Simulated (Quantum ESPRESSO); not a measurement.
Several settings converged on MnO (R3m, 4 atoms in the cell)

```
CELL_PARAMETERS angstrom
      4.41780     2.20890     2.20890
      2.20890     4.41780     2.20890
      2.20890     2.20890     4.41780
ATOMIC_POSITIONS crystal
  Mn 0.00327 0.00327 0.00327
  Mn 0.50000 0.50000 0.50000
  O  0.25000 0.25000 0.25000
  O  0.75000 0.75000 0.75000
```
Moments meant for the start (each program seeds them in its own way; μB, in the order of the atoms Mn Mn O O): 5.0 -5.0 0.0 0.0.

Base method: PBE+U, SSSP 1.1.2 efficiency (PBE) pseudopotentials (plane waves; Quantum ESPRESSO).

Base settings: ecutwfc = 55 Ry; ecutrho = 440 Ry; occupations = smearing; smearing = fd; degauss = 0.000734986 Ry; nspin = 2; potentials = {Mn1: mn_pbe_v1.5.uspp.F.UPF, Mn2: mn_pbe_v1.5.uspp.F.UPF, O: O.pbe-n-kjpaw_psl.0.1.UPF}; K_POINTS = automatic 4 4 4 0 0 0; HUBBARD = ortho-atomic; U Mn1-3d 3.9; U Mn2-3d 3.9 eV; conv_thr = 1e-09 Ry.

The count of work is k-points × plane waves × bands × iterations; it is no time. Core times come from one kind of shared machine, to one figure; runs under 30 s give none.

**The k-point mesh**

The second cell is the first with its lattice scaled by 0.98.

Only quantities that move along the ladder and can be compared are tabulated.

```csv
K_POINTS,free energy less the last step's (meV/atom),energy of the compressed cell less the first (meV/atom),pressure (GPa),largest difference of a force vector from the last step's (eV/Å),gap on the mesh (eV),count of work / last,core time / last (rough)
automatic 2 2 2 0 0 0,163.48,66.51,10.76,0.083,1.751,0.032,0.08
automatic 4 4 4 0 0 0,3.56,64.69,10.26,0.001,1.810,0.10,0.1
automatic 5 5 5 0 0 0,0.84,64.65,10.26,0.000,1.858,0.14,0.2
automatic 7 7 7 0 0 0,0.07,64.64,10.24,0.000,1.836,0.38,0.4
automatic 9 9 9 0 0 0,0.00,64.66,10.25,0.000,1.827,0.73,0.7
automatic 10 10 10 0 0 0,0.00,64.65,10.25,0.000,1.812,1.0,1
```

Coarsest K_POINTS that holds the pressure within 0.1 GPa of the last step, with all finer ones: automatic 4 4 4 0 0 0, at 0.10 of the last step's count of work and about 0.1 of the last step's time; the step before is off by 0.52 GPa.

Coarsest K_POINTS that holds the energy of the compressed cell less the first within 0.5 meV/atom of the last step, with all finer ones: automatic 4 4 4 0 0 0, at 0.10 of the last step's count of work and about 0.1 of the last step's time; the step before is off by 1.9 meV/atom.

Coarsest K_POINTS that holds the free energy within 2 meV/atom of the last step, with all finer ones: automatic 5 5 5 0 0 0, at 0.14 of the last step's count of work and about 0.2 of the last step's time; the step before is off by 3.6 meV/atom.

The energy difference between the two cells stays within 1 meV/atom of the last step's from automatic 4 4 4 0 0 0 on, the total only from automatic 5 5 5 0 0 0 on: much of the error is common to both cells and cancels.

The gap on the mesh rises to 1.858 eV at automatic 5 5 5 0 0 0 and then falls steadily to 1.812 eV; it still moves between the last two meshes, where the free energy no longer does.

**The width of Fermi-Dirac smearing**

The mesh stays at the base's, so the ladder's end is converged at best in this setting alone.

Only quantities that move along the ladder and can be compared are tabulated; the gap is left out on so coarse a mesh.

| degauss | free energy less the last step's (meV/atom) | pressure (GPa) | largest difference of a force vector from the last step's (eV/Å) | core time / last (rough) |
|---|---|---|---|---|
| 0.073499 Ry | -257.33 | 9.75 | 0.109 | 1 |
| 0.036749 Ry | -13.14 | 10.48 | 0.013 | 0.8 |
| 0.0147 Ry | -0.14 | 10.27 | 0.000 | 0.9 |
| 0.00147 Ry | 0.00 | 10.26 | 0.000 | 1 |

Widest degauss that holds the free energy within 2 meV/atom of the last step, with all finer ones: 0.0147 Ry; the step before is off by 13 meV/atom.

Widest degauss that holds the forces within 0.02 eV/Å of the last step, with all finer ones: 0.036749 Ry; the step before is off by 0.11 eV/Å.

Widest degauss that holds the pressure within 0.2 GPa of the last step, with all finer ones: 0.0147 Ry; the step before is off by 0.22 GPa.

On the base run: the starting cell has typed, rounded lattice constants, without a prior relaxation at this level. Its lattice was rescaled by up to half a per cent. One atom was moved a little off its site on purpose. The magnetic order is the one reached from the typed start; others were not searched systematically. With U or open f shells several self-consistent states can exist. In the base run, with a pressure of about 10 GPa the cell is away from its equilibrium volume at this level.
